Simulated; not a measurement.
**Pressure series in LaAgSO**

Consider LaAgSO (space group P4/nmm, No. 129; a = 4.0307 Å, c = 8.8500 Å).

Cell and atoms are relaxed at each pressure.

Computed with PBEsol/PAW, scalar-relativistic without spin-orbit coupling.

```csv
change,electron mass,band gap,gap character,lattice parameter a
base,"0.36 mₑ along c, 0.28 mₑ across (at Γ)",1.32 eV,direct at Γ,4.031 Å
pressure −2 GPa,–,1.27 eV,direct at Γ,4.053 Å
pressure −1 GPa,"0.36 mₑ along c, 0.28 mₑ across (at Γ)",…,direct at Γ,4.042 Å
pressure 1.8 GPa,"0.36 mₑ along c, 0.29 mₑ across (at Γ)",1.36 eV,direct at Γ,4.013 Å
pressure 4.2 GPa,"0.36 mₑ along c, 0.29 mₑ across (at Γ)",1.40 eV,direct at Γ,3.991 Å
pressure 9 GPa,"0.36 mₑ along c, 0.31 mₑ across (at Γ)",1.47 eV,direct at Γ,3.956 Å
pressure 18 GPa,–,1.57 eV,direct at Γ,3.904 Å
pressure 30 GPa,"0.58 mₑ along k, 0.26 mₑ across (at Z)",1.52 eV,"indirect, Γ → Z",3.851 Å
pressure 45 GPa,"0.51 mₑ along k, 0.23 mₑ across (at Z)",1.19 eV,"indirect, Γ → Z",3.801 Å
pressure 60 GPa,"0.46 mₑ along k, 0.21 mₑ across (at Z)",0.92 eV,"indirect, Γ → Z",…
```

Question: Some entries are withheld; estimate them.

Answer: 
- pressure −1 GPa, band gap: 1.30 eV
- pressure 60 GPa, lattice parameter a: 3.761 Å

Load acts through the strain it causes; cell and atoms are relaxed under it. Effective masses come from finite differences of ±0.01 Å⁻¹. Along k means along the line from Γ to the band edge. Whether these cells are dynamically stable was not tested. Competing high-pressure phases were not computed.
